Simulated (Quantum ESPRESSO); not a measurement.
A self-consistent single point of LaSi2 (P1, 6 atoms in the cell) with Quantum ESPRESSO.

Method: LDA (PZ), GBRV 1.5 ultrasoft (LDA) pseudopotentials (plane waves; Quantum ESPRESSO).

The change in words: lattice scaled by 1.015. Reference geometry:
```
LaSi2
1.0
   -2.14050     2.14050     6.87500
    2.14050    -2.14050     6.87500
    2.14050     2.14050    -6.87500
Si La
4 2
Direct
  0.41863   0.41490   0.00169
  0.16365   0.66870   0.49707
  0.33385   0.83184   0.49697
  0.58435   0.58642   0.00748
  0.99788   0.99484   0.99282
  0.75164   0.25329   0.50396
```

Reference input (self-consistent single point, DFT, LDA (PZ), plane waves, GBRV 1.5 ultrasoft (LDA) pseudopotentials): ecutwfc = 40 Ry; ecutrho = 200 Ry; occupations = smearing; smearing = methfessel-paxton; degauss = 0.0036749 Ry; potentials = {Si: si_lda_v1.uspp.F.UPF, La: la_lda_v1.uspp.F.UPF}; K_POINTS = automatic 4 4 6 0 0 0; conv_thr = 1e-10 Ry. This run's input differs from it in these lines:

```diff
@@ -25,12 +25,12 @@
 CELL_PARAMETERS bohr
-  -4.044958770     4.044958770    12.991867107
-   4.044958770    -4.044958770    12.991867107
-   4.044958770     4.044958770   -12.991867107
+  -4.105634096     4.105634096    13.186745113
+   4.105634096    -4.105634096    13.186745113
+   4.105634096     4.105634096   -13.186745113
 ATOMIC_POSITIONS angstrom
-Si   -0.004364479    0.011607931    5.718851875
-Si    2.145046422   -0.017068347    2.305077500
-Si    2.129733285   -0.002187591    4.597422500
-Si    0.020441775    0.011588667    7.997605000
-La   -0.021867348   -0.008870232   -0.000660000
-La    0.012010346    2.145429571    3.444203125
+Si   -0.004429948    0.011782053    5.804634653
+Si    2.177222619   -0.017324376    2.339653662
+Si    2.161679782   -0.002220405    4.666383837
+Si    0.020748406    0.011762500    8.117569075
+La   -0.022195363   -0.009003288   -0.000669900
+La    0.012190503    2.177611516    3.495866172
 K_POINTS automatic
```

Log, with long lists cut:

```
     Self-consistent Calculation

     iteration #  1     ecut=    40.00 Ry     beta= 0.70

     Threshold (ethr) on eigenvalues was too large:
     Diagonalizing with lowered threshold

     negative rho (up, down):  1.320E-01 0.000E+00

     total energy              =    -243.24568848 Ry
     estimated scf accuracy    <       0.03777194 Ry

     iteration #  2     ecut=    40.00 Ry     beta= 0.70

     negative rho (up, down):  1.213E-01 0.000E+00

     total energy              =    -243.24619963 Ry
     estimated scf accuracy    <       0.01046589 Ry

     iteration #  3     ecut=    40.00 Ry     beta= 0.70
     c_bands:  1 eigenvalues not converged

     negative rho (up, down):  1.183E-01 0.000E+00

     total energy              =    -243.24624722 Ry
     estimated scf accuracy    <       0.01803775 Ry

   [... 8 blocks of this kind left out ...]

     iteration # 12     ecut=    40.00 Ry     beta= 0.70

     negative rho (up, down):  1.174E-01 0.000E+00

     total energy              =    -243.25024743 Ry
     estimated scf accuracy    <          7.3E-10 Ry

     iteration # 13     ecut=    40.00 Ry     beta= 0.70

     negative rho (up, down):  1.174E-01 0.000E+00
     End of self-consistent calculation

     Number of k-points >= 100: set verbosity='high' to print the bands.

     the Fermi energy is    10.6398 ev

!    total energy              =    -243.25024743 Ry
     estimated scf accuracy    <          3.5E-11 Ry
     smearing contrib. (-TS)   =       0.00001917 Ry
     internal energy E=F+TS    =    -243.25026660 Ry

     convergence has been achieved in  13 iterations

     negative rho (up, down):  1.174E-01 0.000E+00

     Forces acting on atoms (cartesian axes, Ry/au):

     atom    1 type  1   force =    -0.00252241   -0.00185662   -0.01349308
     atom    2 type  1   force =    -0.00121632    0.00583495   -0.01708835
     atom    3 type  1   force =     0.00280294    0.00000818    0.00987532
     atom    4 type  1   force =    -0.00354019   -0.00579689    0.02219730
   [... lines left out ...]
     Total force =     0.035065     Total SCF correction =     0.000022
   [... lines left out ...]

     negative rho (up, down):  1.174E-01 0.000E+00
          total   stress  (Ry/bohr**3)                   (kbar)     P=      -46.97
  -0.00032995   0.00000144  -0.00000723          -48.54        0.21       -1.06
   0.00000144  -0.00035318   0.00000782            0.21      -51.95        1.15
  -0.00000723   0.00000782  -0.00027468           -1.06        1.15      -40.41

   JOB DONE.
```

The run converged in 13 iterations. Against the reference run the free energy goes up by 18.2 meV/atom, the pressure goes from -1.29 to -4.70 GPa and the largest force goes from 0.697 to 0.597 eV/Å.

The starting cell comes from a database of published, mostly measured structures (it also holds non-ambient and calculated ones), without a prior relaxation at this level. Its atoms were displaced at random from the sites of space group no. 141. For this run, on top of that: lattice scaled by 1.015.

Cost on one core of a shared machine: roughly 10 min.
